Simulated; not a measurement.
System: bcc Ti (high-temperature phase). Method: PBE (plane waves, PAW).

Settings: plane-wave cutoff 520 eV, no spin polarisation, scalar-relativistic PAW data made under PBE.

Computed at the level's own relaxed cell.

### Question
Estimate the lattice parameter a that the calculation returns.

### Answer

- lattice parameter a: 3.255 Å

Note: symmetry holds this phase in the static calculation, where it need not be a minimum; held by symmetry at 0 K, a high-temperature phase can be a saddle point.

Computed values are for the static lattice.

Computing time: very roughly 21 core-seconds.
